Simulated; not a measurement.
GeTe (Fm-3m, No. 225; start COD 1539475), treated with r²SCAN+rVV10 (PAW).

From the output:

```
WARN output.stress: scf.convergence.dr2_threshold = 1e-7 eV (the SCF's general default) is looser than the 2e-10 eV advised for a printed stress (1e-10 eV for …
Relaxation: its limit of steps is 80 (relax.max_steps)
Crystal: 2 atoms, lattice volume = 53.492 Å³
Basis set: ecut = 560 eV, 1639 PW (Γ), exchange–correlation on 108×108×108 points (27 copies of the dense FFT grid, shifted against one another)
Bands: 19, of which v1, the nominal top of the filled ones, is band 15 counted from 1 (14 counted from 0)
Symmetry: 48 space group operations
Space group: Fm-3m (ITA 225), of the structure as read, at distance tolerance 3.8e-5 Å
k-points: 47 of 1000
Initial density: superposition of atomic densities (chi_scale 0.1, normalization cell, long waves kept (reshape's long-wave potential 0.00 eV rms))
Functional: x = r2scan, c = r2scan + rvv10(b = 11.95, C = 0.0093); τ floored in thin density (d = 2e-4 eV/Å³)
SCF iter   1: F=—  HF=-11294.568322 eV  |F-HF|=—  |Δ(HF+E_count)|=         —  Δρ=1.32e-2  dr2=5.82e-2  dr2_τ=8.15e-4
SCF iter   2: F=—  HF=-11294.614307 eV  |F-HF|=—  |Δ(HF+E_count)|=   4.60e-2  Δρ=7.02e-3  dr2=1.77e-2  dr2_τ=2.16e-4
  ...
SCF 1 converged in 7 iterations: F = -11294.624097 eV  dr2 = 5.42e-9
relax step   1: F+E_penalty+E_count = -11294.62409651 eV  Δ(F+E_penalty+E_count) = +0.000e0 eV  max|allowed force component| = 1.739e-29 eV/Å  Δτ_max = 0.0000 Å  (7 SCF iters, accepted)
Crystal: 2 atoms, lattice volume = 53.492 Å³
Initial density: handed on by an earlier stage of this run
SCF iter   1: F=—  HF=-11294.624097 eV  |F-HF|=—  |Δ(HF+E_count)|=         —  Δρ=3.92e-6  dr2=5.42e-9  dr2_τ=7.57e-11
SCF iter   2: F=-11294.624097 eV  HF=-11294.624097 eV  |F-HF|=5.35e-10  |Δ(HF+E_count)|=   1.39e-9  Δρ=2.04e-6  dr2=1.30e-9  dr2_τ=2.82e-11
SCF 2 converged in 2 iterations: F = -11294.624097 eV  dr2 = 1.30e-9
SCF converged after 2 iterations
Free energy (F): -11294.624097 eV
Internal energy: -11294.624096 eV  (E = F + TS)
E sigma→0 (E₀):  -11294.624096 eV
Fermi energy:    9.484786 eV
--- Forces (eV/Å), atoms counted from 1 ---
  atom   1  Ge     0.00000000    -0.00000000     0.00000000
  atom   2  Te     0.00000000    -0.00000000     0.00000000
--- Stress (GPa, compression-positive) ---
       -1.061183      -0.000000       0.000000
       -0.000000      -1.061183      -0.000000
        0.000000      -0.000000      -1.061183
  P = ⅓ Tr σ = -1.0612 GPa (-10.612 kbar)
```

### Question
Write an input file that produces this run.

### Answer
One answer among several that fit: 
Input:
```yaml
crystal:
  lattice:
    - [0.0, 2.9905620423, 2.9905620423]
    - [2.9905620423, 0.0, 2.9905620423]
    - [2.9905620423, 2.9905620423, 0.0]
  atoms:
    - { symbol: Ge, position: [0.0, 0.0, 0.0] }
    - { symbol: Te, position: [0.5, 0.5, 0.5] }
basis:
  ecutwfc: 560
  ecutrho_ratio: 4
  xc_grid: 3
kpoints:
  mp_grid: { grid: [10, 10, 10] }
hamiltonian:
  xc: r2scan
  dispersion: rvv10
  pseudopotentials: { paw: { folder: ./paw }, kind: paw }
scf:
  occupations: { method: fermi_dirac, width: 0.01 }
output:
  forces: true
  stress: true
  eigenvalues: true
relax:
  f_tol: 0.004
  escape_saddle: false
  max_steps: 80
```

The cell is one volume of an energy–volume scan, off the minimum.

The PAW data were made under PBE.

Note: the relaxation could not lower the start's symmetry, so the cell can be a saddle point above a distorted one.
